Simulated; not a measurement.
**A computed series for FeS2: response to strain**

Start from FeS$_{2}$ (space group Pnnm, No. 58; non-magnetic).

```
FeS2
1.0
    4.36748     0.00000     0.00000
    0.00000     5.33315     0.00000
    0.00000     0.00000     3.34441
Fe S
2 4
Cartesian
  2.18374   2.66657   1.67221
  0.00000   0.00000   0.00000
  3.08858   4.66344   1.67221
  0.90484   3.33628   0.00000
  3.46264   1.99686   0.00000
  1.27890   0.66971   1.67221
```

Cartesian axes are those of the cell as printed.

Strains are applied to the cell and any free atomic positions relax; under biaxial strain the out-of-plane vector relaxes too.

Level of theory: PBEsol, PAW, cutoff 420 eV, no spin-orbit coupling.

Notes on the quantities. pressure: mean of the normal stresses, compression positive.

```csv
case,volume per atom,pressure,gap character
base,12.98 Å³,0.00 GPa,"indirect, k = (3/8, 0, 0) in the run's primitive reciprocal basis → T"
"biaxial strain −2.67 %, plane normal [001], relaxed out of plane",12.48 Å³,___,"indirect, k = (3/8, 0, 0) in the run's primitive reciprocal basis → Y–Γ (71 % along)"
"biaxial strain −2.06 %, plane normal [001], relaxed out of plane",12.59 Å³,5.79 GPa,"indirect, k = (3/8, 0, 0) in the run's primitive reciprocal basis → k = (0, 0.167, 0) in the run's primitive reciprocal basis"
"biaxial strain −1.75 %, plane normal [001], relaxed out of plane",___,___,"indirect, k = (3/8, 0, 0) in the run's primitive reciprocal basis → k = (0, 0.167, 0) in the run's primitive reciprocal basis"
"biaxial strain +4.24 %, plane normal [001], relaxed out of plane",___,-8.80 GPa,–
isotropic strain −4.58 %,11.28 Å³,33.97 GPa,"indirect, k = (3/8, 0, 0) in the run's primitive reciprocal basis → k = (0, 0.167, 0) in the run's primitive reciprocal basis"
isotropic strain +0.69 %,13.25 Å³,-3.42 GPa,"indirect, k = (3/8, 0, 0) in the run's primitive reciprocal basis → T"
```

Question: Some entries are withheld; estimate them.

Answer: 
- biaxial strain −2.67 %, plane normal [001], relaxed out of plane, pressure: 7.72 GPa
- biaxial strain −1.75 %, plane normal [001], relaxed out of plane, volume per atom: 12.65 Å³
- biaxial strain −1.75 %, plane normal [001], relaxed out of plane, pressure: 4.85 GPa
- biaxial strain +4.24 %, plane normal [001], relaxed out of plane, volume per atom: 13.82 Å³

No phonon test of stability was made. Starting moments died away, wholly or in part, for the base; another magnetic solution may exist. The final runs are not spin-polarised.
